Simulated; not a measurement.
# The (110) surface of bcc Nb in its 1x1 cell, outermost plane spacing 2.34 Å in the ideal cut

The numbers are results of PBE (plane waves to 420 eV, PAW), not measurements.

Set-up: 10 atoms, 21.1 Å thick at the start; mesh 14x14x1; 0.1 eV smearing; dipole correction on; all atoms relaxed; start symmetry kept, larger cells not searched; no spin, no spin-orbit, no U.

| Quantity | Value |
|---|---|
| surface energy (mean of both faces) | 130 meV/Å² |
| surface energy before relaxation | 2.12 J/m² |
| work function of the top face | 4.49 eV |
| energy released by relaxation | 0.044 eV |
| cost | very roughly 5 core-minutes |
